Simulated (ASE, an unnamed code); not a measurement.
Si2Ni, cell Si64Ni32, held well above this temperature first, below the measured melting point of 1266 K (tabulated, unchecked) (supercooled) [in the CHGNet run: it was liquid; mean temperature 1180 K (target 1140 K); density 4.35 g/cm³, volume +11 % from the start crystal's], 1140 K. 6 frames were taken from MD with the machine-learned potential CHGNet 0.3.0 (ASE) and computed both with PBE (unnamed code) and with the machine-learned potential CHGNet 0.3.0.

| Quantity | Result |
|---|---|
| plane-wave cutoff | 420 eV |
| k-points | one point, (1/4, 1/4, 1/4) |
| Fermi-Dirac width | 0.098 eV |
| spin | not polarised; no spin-orbit coupling |

The cell was prepared with CHGNet: melt: 800 steps of 2.0 fs, 2159 K, NVT (Langevin); cool: 300 steps of 2.0 fs, 2159 to 1460 K, NVT (Langevin); cool: 400 steps of 2.0 fs, 1460 to 1140 K, Langevin with a Berendsen-type barostat every 10 steps; settle: 800 steps of 2.0 fs, 1140 K, Langevin with a Berendsen-type barostat every 10 steps; hold: 300 steps, 1140 K, NVT (Langevin) at the mean cell. Local magnetic moments are left out. On the run's last frame a denser k-mesh moved the forces by 0.062 eV/Å rms, the static pressure by 0.05 GPa and the free energy by 3 meV/atom, which is about how far such values are converged.

Problem. How well does the machine-learned potential reproduce the DFT forces, energies and pressure here?

Solution. 
```yaml
rms force component in DFT: 0.90 eV/Å
rms force difference, CHGNet less DFT: 0.296 eV/Å
relative_force_difference: 33 %
slope of CHGNet against DFT forces: 0.86
rms_difference_of_relative_energies: 6.3 meV/atom
spread of DFT energies over the frames: 12.5 meV/atom
static pressure, CHGNet less DFT: -3.19 GPa
force_difference_by_element: Ni 0.276, Si 0.306 eV/Å
```
Forces are off by 33 % of their rms size. The potential was trained on another code's PBE and PBE+U relaxation paths of database crystals (MPtrj), so part of the difference is that of settings: a denser k-mesh moves the DFT forces of one frame by 0.062 eV/Å rms and its pressure by 0.05 GPa.
